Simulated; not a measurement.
AlAs under load (space group F-43m), r2SCAN with spin-orbit coupling, rigid bands. Condition of this run: hydrostatic pressure 2 GPa (the target of the relaxation). Band gap 1.68 eV, N_c = 1.70e19 cm⁻³ and N_v = 2.40e19 cm⁻³ at 300 K, conductivity masses of 0.325 mₑ (electrons) and 0.586 mₑ (holes). Take k_BT = 0.02585 eV.

Q: What thermal injection velocity √(2k_BT/πm) limits a ballistic channel?

A: 9.44e6 cm/s for electrons and 7.03e6 cm/s for holes, a ratio of √(m_h/m_e) = 1.34, for dilute carriers.

Q: What built-in voltage has an abrupt junction with N_A = 1e17 and N_D = 1e18 cm⁻³, all dopants ionised?

A: V_bi = E_g/e − (k_BT/e) ln(N_c N_v/(N_A N_D)) = 1.68 − 0.02585 × 8.31 = 1.47 V, for the computed gap.

Q: Find the intrinsic carrier density and the intrinsic Fermi level.

A: n_i = √(N_c N_v) exp(−E_g/2k_BT) = 2.02e19 × exp(−32.49) = 1.6e5 cm⁻³. The level lies (k_BT/2) ln(N_v/N_c) = 4 meV from mid-gap (positive towards the conduction band). Each 0.1 eV added to the gap lowers n_i by a factor of 6.9.

Rigid bands with the computed gap; masses take one relaxation time for all states.
